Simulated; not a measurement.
Start of a relaxation of (GaN)7/(ZnO)7 wurtzite (11-20) superlattice on GaN:

```
CELL_PARAMETERS angstrom
      5.57390     0.00000     0.00000
      0.00000     5.24372     0.00000
      0.00000     0.00000    22.91057
ATOMIC_POSITIONS crystal
  Ga 0.00000 0.00000 0.00000
  N  0.00000 0.37600 0.00000
  Ga 0.66667 0.50000 0.00000
  N  0.66667 0.87600 0.00000
  Ga 0.50000 0.00000 0.07023
  N  0.50000 0.37600 0.07023
  Ga 0.16667 0.50000 0.07023
  N  0.16667 0.87600 0.07023
  Ga 0.00000 0.00000 0.14046
  N  0.00000 0.37600 0.14046
  Ga 0.66667 0.50000 0.14046
  N  0.66667 0.87600 0.14046
  Ga 0.50000 0.00000 0.21070
  N  0.50000 0.37600 0.21070
  Ga 0.16667 0.50000 0.21070
  N  0.16667 0.87600 0.21070
  Ga 0.00000 0.00000 0.28093
  N  0.00000 0.37600 0.28093
  Ga 0.66667 0.50000 0.28093
  N  0.66667 0.87600 0.28093
  Ga 0.50000 0.00000 0.35116
  N  0.50000 0.37600 0.35116
  Ga 0.16667 0.50000 0.35116
  N  0.16667 0.87600 0.35116
  Ga 0.00000 0.00000 0.42139
  N  0.00000 0.37600 0.42139
  Ga 0.66667 0.50000 0.42139
  N  0.66667 0.87600 0.42139
  Zn 0.50000 0.00000 0.49282
  O  0.50000 0.37600 0.49282
  Zn 0.16667 0.50000 0.49282
  O  0.16667 0.87600 0.49282
  Zn 0.00000 0.00000 0.56545
  O  0.00000 0.37600 0.56545
  Zn 0.66667 0.50000 0.56545
  O  0.66667 0.87600 0.56545
  Zn 0.50000 0.00000 0.63807
  O  0.50000 0.37600 0.63807
  Zn 0.16667 0.50000 0.63807
  O  0.16667 0.87600 0.63807
  Zn 0.00000 0.00000 0.71070
  O  0.00000 0.37600 0.71070
  Zn 0.66667 0.50000 0.71070
  O  0.66667 0.87600 0.71070
  Zn 0.50000 0.00000 0.78332
  O  0.50000 0.37600 0.78332
  Zn 0.16667 0.50000 0.78332
  O  0.16667 0.87600 0.78332
  Zn 0.00000 0.00000 0.85595
  O  0.00000 0.37600 0.85595
  Zn 0.66667 0.50000 0.85595
  O  0.66667 0.87600 0.85595
  Zn 0.50000 0.00000 0.92857
  O  0.50000 0.37600 0.92857
  Zn 0.16667 0.50000 0.92857
  O  0.16667 0.87600 0.92857
```

These are PBE (plane waves to 420 eV, PAW) values and carry that method's errors. Spin–orbit coupling is left out. Its k-point mesh 4×5×1, Fermi–Dirac width 0.01 eV.

Held fixed: cell quantities a, b, angles; free forces relaxed under 0.02 eV/Å.

### Question
What does it relax into, and how much energy is released?

### Answer
The energy falls by 0.381 eV, and the end has space group Pmc2_1, which the start had and the run cannot lower.

```
CELL_PARAMETERS angstrom
      5.57390     0.00000     0.00000
      0.00000     5.24372     0.00000
      0.00000     0.00000    22.91804
ATOMIC_POSITIONS crystal
  Ga 0.99558 0.99693 0.00159
  N  0.99599 0.36632 0.00117
  Ga 0.67109 0.49693 0.00159
  N  0.67068 0.86632 0.00117
  Ga 0.50119 0.99071 0.07013
  N  0.49801 0.36711 0.06995
  Ga 0.16548 0.49071 0.07013
  N  0.16866 0.86711 0.06995
  Ga 0.00052 0.99063 0.14047
  N  0.99946 0.36733 0.14061
  Ga 0.66614 0.49063 0.14047
  N  0.66721 0.86733 0.14061
  Ga 0.50058 0.99045 0.21070
  N  0.49944 0.36723 0.21070
  Ga 0.16609 0.49045 0.21070
  N  0.16723 0.86723 0.21070
  Ga 0.00052 0.99063 0.28093
  N  0.99946 0.36733 0.28078
  Ga 0.66614 0.49063 0.28093
  N  0.66721 0.86733 0.28078
  Ga 0.50119 0.99071 0.35126
  N  0.49801 0.36711 0.35145
  Ga 0.16548 0.49071 0.35126
  N  0.16866 0.86711 0.35145
  Ga 0.99558 0.99693 0.41981
  N  0.99599 0.36632 0.42022
  Ga 0.67109 0.49693 0.41981
  N  0.67068 0.86632 0.42022
  Zn 0.50661 0.99578 0.49067
  O  0.51014 0.38711 0.49121
  Zn 0.16005 0.49578 0.49067
  O  0.15653 0.88711 0.49121
  Zn 0.99906 0.00702 0.56526
  O  0.00738 0.38835 0.56569
  Zn 0.66760 0.50702 0.56526
  O  0.65928 0.88835 0.56569
  Zn 0.50020 0.00805 0.63812
  O  0.50582 0.38927 0.63779
  Zn 0.16647 0.50805 0.63812
  O  0.16084 0.88927 0.63779
  Zn 0.00062 0.00801 0.71070
  O  0.00528 0.38911 0.71070
  Zn 0.66604 0.50801 0.71070
  O  0.66139 0.88911 0.71070
  Zn 0.50020 0.00805 0.78327
  O  0.50582 0.38927 0.78360
  Zn 0.16647 0.50805 0.78327
  O  0.16084 0.88927 0.78360
  Zn 0.99906 0.00702 0.85613
  O  0.00738 0.38835 0.85571
  Zn 0.66760 0.50702 0.85613
  O  0.65928 0.88835 0.85571
  Zn 0.50661 0.99578 0.93072
  O  0.51014 0.38711 0.93018
  Zn 0.16005 0.49578 0.93072
  O  0.15653 0.88711 0.93018
```
